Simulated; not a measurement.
Here is the system:

```
TiC
1.0
    3.00267     0.00000     0.00000
    0.00000     3.00267     0.00000
    1.50134    -1.50134     2.18815
Ti C
1 1
Direct
  0.00000   0.00000   0.00000
  0.50000   0.50000   0.00000
```

No spin polarisation.

Level of theory: plane-wave PAW DFT at the PBE level (unnamed code 420 eV), spin-orbit coupling left out. Γ-centred 23×23×23 mesh, Fermi–Dirac width 0.1 eV.

Question: Predict the band gap, pressure and space group.

Answer: Band gap: zero
Pressure (mean of the normal stresses, compression positive): 8.6 GPa
Space group: I4/mmm (No. 139)

The cells carry an imposed strain or load. Stability against distortions was not tested. All final runs are without spin polarisation. The cell was made from TiC in the rock salt structure (space group Fm-3m, No. 225) by this change: biaxial strain −2.00 %, plane normal [001], relaxed out of plane.
